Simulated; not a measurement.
System: Br vacancy in LaBr3 (P6_3/m) (charge state +1). Calculation: PBE, PAW (plane waves to 420 eV).

Settings: 64 host sites, the relaxed PBE lattice, the Γ point alone, smearing 0.01 eV, spin-restricted, no image-charge correction. No zero-point or tunnelling terms. Spin-orbit coupling is left out. The charge state is imposed; whether it is stable for some Fermi level was not computed. Forms of the defect that were not tried may lie lower.

Barriers: single points on a 2×2×2 k-point mesh shifted by half a step along c at the bands' geometries.

The step: a nearby Br atom hops onto the vacant site; the atom moves 3.60 Å along (0.51, 0.30, 0.00) of the unit cell; the moving atom starts with neighbours 2 Br at 3.53, Br at 3.56; 2 La at 3.08, La at 3.33 Å and ends with 2 Br at 3.51, Br at 3.56; 2 La at 3.06, La at 3.26 Å.

Q: What migration barrier of this step does PBE, PAW give?

A: 0.58 eV, the same both ways. At the saddle the moving atom has neighbours 2 Br at 3.22, Br at 3.54; 2 La at 2.91 Å. The saddle point's order was not checked, and it lies on a symmetry element of the cell, where a band can be held.
